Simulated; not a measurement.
Structure of amorphous Si17O40 on fcc Cu (111) (periodic cell): Atoms 1 to 48 are the crystal's; the lateral cell is the crystal's, and c was relaxed. No test for moments was run.

```xyz
105
Lattice="7.7004 0.0000 0.0000 0.0000 8.8917 0.0000 0.0000 0.0000 21.3464" Properties=species:S:1:pos:R:3 pbc="T T T"
Cu     7.4610     1.5755     0.5290
Cu     1.0943     3.7470     0.5267
Cu     7.5116     6.1147     0.4510
Cu     1.1994     8.2825     0.5734
Cu     2.1701     2.0320    20.3535
Cu     3.6155     3.7192     0.3100
Cu     2.3988     6.0067     0.3555
Cu     3.6723     8.2178     0.3677
Cu     5.0018     1.5002     0.4634
Cu     6.2444     3.7847     0.4423
Cu     4.9620     6.0989     0.1293
Cu     6.7100     8.3073    20.3066
Cu     1.1487     0.8409     2.5898
Cu     7.5310     3.0371     2.5384
Cu     1.1517     5.2639     2.4772
Cu     7.5835     7.5203     2.5386
Cu     3.6997     0.7734     2.5089
Cu     2.4388     3.0307     2.4814
Cu     3.7514     5.2497     2.3417
Cu     2.4594     7.4583     2.4753
Cu     6.2821     0.8026     2.5405
Cu     4.9799     3.0000     2.4607
Cu     6.2839     5.3075     2.4360
Cu     5.0452     7.4709     2.3287
Cu     7.6027     0.0639     4.7205
Cu     1.1805     2.2633     4.6706
Cu     7.5931     4.5024     4.5512
Cu     1.1941     6.7255     4.5626
Cu     2.4457     0.0430     4.6109
Cu     3.7338     2.2458     4.5463
Cu     2.4519     4.5239     4.5538
Cu     3.7485     6.6935     4.4786
Cu     5.0311     0.0237     4.5393
Cu     6.3169     2.2603     4.6388
Cu     5.0609     4.4683     4.4843
Cu     6.3118     6.7644     4.5424
Cu     7.6227     1.4724     6.8250
Cu     1.2605     3.7948     6.6402
Cu     7.5767     5.9825     6.5454
Cu     1.2033     8.1583     6.7540
Cu     2.4803     1.4951     6.7108
Cu     3.7841     3.7805     6.5147
Cu     2.4867     5.9515     6.6463
Cu     3.7798     8.1101     6.5349
Cu     5.0130     1.5570     6.6155
Cu     6.3002     3.7894     6.6385
Cu     5.0410     5.9423     6.5155
Cu     6.2994     8.1254     6.7038
Si     7.2382     3.4193     9.6156
Si     6.6814     8.1429    16.0778
Si     5.5283     1.4148    14.4713
Si     4.0976     1.8777    11.6697
Si     7.6673     3.6948    13.7459
Si     5.4883     1.4313    17.3194
Si     2.8051     6.8619     9.5492
Si     0.7264     4.7442    19.1654
Si     1.2908     6.2069    14.9854
Si     3.0266     5.6005    17.3386
Si     1.1583     7.6507    12.1976
Si     4.6575     7.7363    18.2607
Si     6.8706     5.5794    11.4517
Si     1.0946     1.7719    11.7834
Si     4.5386     4.5384    10.3553
Si     4.7284     0.4356     9.1180
Si     5.5030     4.2099    18.6676
O      4.7871     1.8227    15.8805
O      6.9016     0.6095    17.0068
O      3.6828     1.3767     8.2632
O      6.9300     4.9869    18.5430
O      0.0637     4.8318    10.2820
O      4.1191     7.7942     9.2151
O      0.7762     0.3233    12.4599
O      0.4824     0.4407    20.5433
O      1.7708     4.7686    17.9222
O      0.0648     3.1519     8.0987
O      0.2987     7.2336    15.8007
O      6.0931     8.7584    14.6522
O      2.6959     5.9389    15.7731
O      4.4571     0.4558    18.1170
O      0.8299     3.2860    19.9125
O      5.2533     7.3164    19.7321
O      0.5788     4.7325    14.8370
O      4.1606     3.5075    11.5490
O      2.5813     1.5436    11.1941
O      4.5096     1.4715    13.1973
O      4.3972     4.7433    17.5882
O      5.5956     3.6590     9.4181
O      5.8124     2.6670    18.2797
O      0.0232     2.2013    10.6116
O      5.0137     1.0297    10.6234
O      6.7307     2.5119    14.3315
O      1.7588     6.9661     8.3014
O      1.0451     5.9523    20.2356
O      5.3459     5.8090    10.9622
O      3.2002     7.0219    18.1190
O      6.7745     4.6016    12.7393
O      2.2274     7.3628    10.9984
O      1.1619     2.9421    12.9213
O      6.1453     0.3923     8.2820
O      5.5939     7.2755    16.9569
O      1.6752     6.8973    13.5516
O      7.4268     7.0382    11.7675
O      3.5680     0.9399    20.7505
O      3.2757     5.2537     9.6059
O      4.9983     4.2978    20.2378
```

These are PBE, scalar-relativistic without spin-orbit coupling (plane waves to 420 eV, PAW) values and carry that method's errors.

The film was packed at random, melted and quenched on the CHGNet potential while the crystal's atoms were held, annealed with the faces free, and all was then relaxed with DFT. O atoms were pushed apart under 1.9 Å during the dynamics, to hinder bonds among them. The hot cell started wider than the set density and was brought back towards it in steps. It is the lowest in DFT energy of 8 quenches. It is a model cell: composition and starting density were chosen by hand. No dispersion term was used.

Bonds are counted up to Cu-Cu 2.90 Å, Cu-Si 2.67 Å, Cu-O 2.38 Å, Si-Si 2.60 Å, Si-O 1.90 Å, O-O 1.58 Å. Two cations that share two anions don't count as bonded, nor two that share one unless they lie closer than Cu-Cu 2.82 Å, Cu-Si 2.60 Å, Si-Si 2.38 Å.

Which bonds join crystal and film, and how many per nm² of interface (two interfaces a cell)?

Cu-O: 26 (19.0 per nm²).

Give the coordination and bond lengths of the film's atoms.


```json
{
 "Mean coordination of Si by anions": "4.00 (17 with 4)",
 "Mean coordination of O": "2.35 (30 with 2, 6 with 3, 4 with 4)",
 "Mean Si-O bond": "1.637 Å (spread 0.016 Å, 68 counted)",
 "Bond angle at Si": "mean 109.5°, spread 3.8°",
 "Bond angle at O": "mean 118.8°, spread 26.6°"
}
```

How many Si atoms have 0, 1, 2, 3 and 4 or more oxygen neighbours?

4: 17.
